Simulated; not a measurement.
Seebeck coefficient (μV/K, mean over directions) of p-type KNbO3 (R3m) against carrier density, PBEsol with spin-orbit coupling, rigid bands run with an electronic-structure code. Computed gap 2.15 eV; densities at which minority carriers matter at this gap, or further valleys turn the trend, are left out. Conductivity mass 2.0 mₑ (harmonic mean over directions), N_v = 3.1e20 cm⁻³ at 300 K.

```
hole density  300 K  500 K
------------  -----  -----
1e16 cm⁻³         ?      ?
1e17 cm⁻³       950   1001
1e18 cm⁻³       752    803
3e18 cm⁻³       657    708
1e19 cm⁻³       554    604
3e19 cm⁻³         ?    510
1e20 cm⁻³       357    406
3e20 cm⁻³       264    312
1e21 cm⁻³       166    210
```

Question: Fill in the missing entries.

Answer: 
- 1e16 cm⁻³, 300 K: 1149
- 1e16 cm⁻³, 500 K: 1200
- 3e19 cm⁻³, 300 K: 459

Rigid bands with a gap fixed in temperature, one relaxation time for all states, no polarons or phonon drag, and whether or not such doping can be reached.

Computed structure with no diffraction record at hand here (it may be known, metastable or hypothetical): KNbO3 (R3m).
